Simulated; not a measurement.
**InAs: point defects**

The parent structure is a 16-atom supercell of InAs in the zinc blende structure (space group F-43m, No. 216; a = 6.1863 Å) at its relaxed geometry.

One neutral defect a cell, atoms relaxed at fixed cell.

Level of theory: DFT with PBE, PAW potentials and a 420 eV plane-wave cutoff, no spin-orbit coupling.

```csv
change,pressure,largest displacement of a host atom from its site in the perfect cell
perfect supercell,0.0 GPa,–
Tl on a In site,0.5 GPa,0.04 Å
"In interstitial (started 2.68 Å from the nearest host atom), symmetric start",4.6 GPa,0.11 Å
B on a In site,-3.4 GPa,0.37 Å
"H interstitial (started 2.53 Å from the nearest host atom), symmetric start",0.3 GPa,0.14 Å
As interstitial (started 2.68 Å from the nearest host atom),…,…
```

**Question.** What belongs in the blanks?

**Answer.** 
- As interstitial (started 2.68 Å from the nearest host atom), pressure: 3.7 GPa
- As interstitial (started 2.68 Å from the nearest host atom), largest displacement of a host atom from its site in the perfect cell: 0.08 Å

In so small a cell the defect repeats every few ångströms: this is an ordered compound, not a dilute defect. A case with no gap was solved on a k-mesh chosen for an insulator, which is coarse for it. Defects with a symmetric start kept the site's symmetry and may sit on a saddle; the others started slightly shaken. All final runs are without spin polarisation.
